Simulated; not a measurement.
```yaml
crystal:
  lattice:
    - [1.40971, -7.20751, -4.45429]
    - [-1.38497, 7.21012, -4.46096]
    - [6.93822, 2.39071, 4.43253]
  atoms:
    - { symbol: Ta, position: [0.53321, 0.36335, 0.16453] }
    - { symbol: Ru, position: [0.28696, 0.49512, 0.03718] }
    - { symbol: Ru, position: [0.78585, 0.99899, 0.04004] }
    - { symbol: Ru, position: [0.28677, 0.99186, 0.54510] }
    - { symbol: Ru, position: [0.54399, 0.62197, 0.42023] }
    - { symbol: Ru, position: [0.04859, 0.12902, 0.41552] }
    - { symbol: Ta, position: [0.27483, 0.71800, 0.28208] }
    - { symbol: Ru, position: [0.79902, 0.25545, 0.28870] }
    - { symbol: Ru, position: [0.04455, 0.88132, 0.16894] }
    - { symbol: Ru, position: [0.54253, 0.12531, 0.91503] }
    - { symbol: Ta, position: [0.26792, 0.24173, 0.78157] }
    - { symbol: Ru, position: [0.53945, 0.87665, 0.66277] }
    - { symbol: Ru, position: [0.04648, 0.38182, 0.66808] }
    - { symbol: Ta, position: [0.82435, 0.51714, 0.55982] }
    - { symbol: Ru, position: [0.04233, 0.62911, 0.92003] }
    - { symbol: Ru, position: [0.79772, 0.75901, 0.79772] }
    - { symbol: Ta, position: [0.44314, 0.10552, 0.33002] }
    - { symbol: Ru, position: [0.19856, 0.24813, 0.20271] }
    - { symbol: Ta, position: [0.70676, 0.74745, 0.19104] }
    - { symbol: Ru, position: [0.22123, 0.76007, 0.71406] }
    - { symbol: Ta, position: [0.45993, 0.38942, 0.58441] }
    - { symbol: Ru, position: [0.95807, 0.87109, 0.58583] }
    - { symbol: Ru, position: [0.20108, 0.49727, 0.46164] }
    - { symbol: Ta, position: [0.73871, 0.01565, 0.47770] }
    - { symbol: Ru, position: [0.96145, 0.62740, 0.33397] }
    - { symbol: Ru, position: [0.45902, 0.88260, 0.08440] }
    - { symbol: Ru, position: [0.20324, 0.99274, 0.95251] }
    - { symbol: Ru, position: [0.45689, 0.62910, 0.82462] }
    - { symbol: Ru, position: [0.95651, 0.12550, 0.84020] }
    - { symbol: Ru, position: [0.70390, 0.25198, 0.71194] }
    - { symbol: Ru, position: [0.94970, 0.36778, 0.07677] }
    - { symbol: Ru, position: [0.71729, 0.50244, 0.96084] }
```

All values below come from PBE (plane waves to 420 eV, PAW). Scalar-relativistic, without spin–orbit coupling; the runs are not spin-polarised. Its k-point mesh 5×5×5, Fermi–Dirac width 0.05 eV.

**Question.** Give the composition and order of this alloy cell, and its volume and bond lengths.

**Answer.** A 32-atom cell of (Ru,Ta) started in the hexagonal close-packed structure, site fractions Ru 0.750, Ta 0.250, short-range order 0.00 among the nearest mixed sites of the first mixed sublattice (0 is random, a negative value favours unlike neighbours), space group P1 at the end.
```
Property                                                                                                                                                                                                                              Value
---------------------------------------------------------  --------------------------------------------------------------------------------------------------------------------------------------------------------------------------------
volume per atom                                                                                                                                                                                                                    14.89 Å³
Ru–Ru bonds (within 1.22 times the sum of covalent radii)                                                                                                                                     2.749 Å on average, from 2.627 to 2.879 (108)
Ru–Ta bonds (within 1.22 times the sum of covalent radii)                                                                                                                                      from 2.611 Å
Ta–Ta bonds (within 1.22 times the sum of covalent radii)                                                                                                                                      from 2.790 Å (second neighbours reach 4.060)
```
